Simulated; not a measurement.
One hop of interstitial K in rock-salt MgO, charge state +1

Consider interstitial K in rock-salt MgO, charge state +1. These are PBE, PAW (plane waves to 420 eV) values and carry that method's errors.

Settings: 64 host sites, the relaxed PBE lattice, the Γ point alone, smearing 0.01 eV, spin-restricted, no image-charge correction. Static, classical nuclei. The charge state is imposed; whether it is stable for some Fermi level was not computed. Sites that were not tried may lie lower.

Barriers: single points on a 2×2×2 k-point mesh shifted by half a step at the bands' geometries.

```json
[
 {"Route": "several atoms move together, K the farthest", "Start site over the lowest site run (eV)": "0.00", "Hop (Å)": "2.11", "Forward barrier (eV)": "0.56", "Backward barrier (eV)": "0.56", "Neighbours at the start": "4 Mg at 2.28; 4 O at 2.14 Å", "Neighbours at the saddle": "Mg at 2.13, Mg at 2.14; 2 O at 2.06, 2 O at 2.51, 2 O at 2.53 Å", "Saddle order": "not checked, on a symmetry element", "Forward, on the band's own sampling (eV)": "0.56"}
]
```

Paths come from CI-NEB runs.  A band can be held on a symmetry element, so unchecked saddle points there may be too high.

The whole set of runs took about 0.6 core-hours (a rough figure).
